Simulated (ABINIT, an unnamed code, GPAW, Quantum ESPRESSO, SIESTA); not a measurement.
## One structure in several programs: GaP (F-43m, 2 atoms in the cell)

Self-consistent single point.

```yaml
crystal:
  lattice:
    - [0.00000, 2.77978, 2.77978]
    - [2.77978, 0.00000, 2.77978]
    - [2.77978, 2.77978, 0.00000]
  atoms:
    - { symbol: Ga, position: [0.00000, 0.00000, 0.00000] }
    - { symbol: P, position: [0.25000, 0.25000, 0.25000] }
```

Shared settings, as the unnamed code writes them: kpoints.mp_grid.grid = 1 1 1; scf.occupations.method = fixed. Potentials and cutoffs stand in the table.

| code | model | pressure (GPa) | cutoff |
|---|---|---|---|
| ABINIT | PBE, norm-conserving pseudopotentials (PseudoDojo nc-sr-05 PBE standard) | 40.03 | 80 Ry |
| unnamed code | PBE, PAW files | 40.33 | default |
| Quantum ESPRESSO | PBE, GBRV 1.5 ultrasoft (PBE) pseudopotentials | 39.99 | 50 Ry |
| GPAW | PBE, GPAW PAW datasets PBE (gpaw-data 1.0.1) | 43.77 | 600 eV |
| SIESTA | GGA PBE, numerical atomic orbitals DZP, PseudoDojo PBE standard norm-conserving potentials (rewritten from UPF to PSML) | 42.40 | grid 400 Ry |

The spread over the programs that give each value: pressure within 3.78 GPa.

SIESTA uses small atom-centred bases, whose incompleteness enters pressures, forces and empty levels differently from a plane-wave cutoff. The unnamed code's pressure is given at a fixed set of plane waves, as the other plane-wave codes print theirs; with its correction for the finite basis it is 40.36 GPa. In the pressure, GPAW (by 3.59) and SIESTA (by 2.22) lie more than 1 GPa from the median of the plane-wave programs.

On the base mesh (5 5 5) the same programs gave: the unnamed code pressure -2.03 GPa, gap on the mesh 1.341 eV; Quantum ESPRESSO pressure -2.16 GPa, gap on the mesh 1.336 eV; ABINIT pressure -1.96 GPa; GPAW pressure -0.58 GPa; SIESTA pressure -2.63 GPa.

The values differ from the base mesh's, so the mesh still matters here: the table compares the programs at equal settings.

The starting cell comes from a database of computed structures (which also holds hypothetical and non-ambient phases and stackings), without a prior relaxation at this level. Its lattice was rescaled by a random factor within 2.5 % of one.

Left out of this page: CP2K (on another mesh); Elk (not drawn, or without a comparable value); FLEUR (with a known weakness of the program).

Keys are those of the unnamed code.
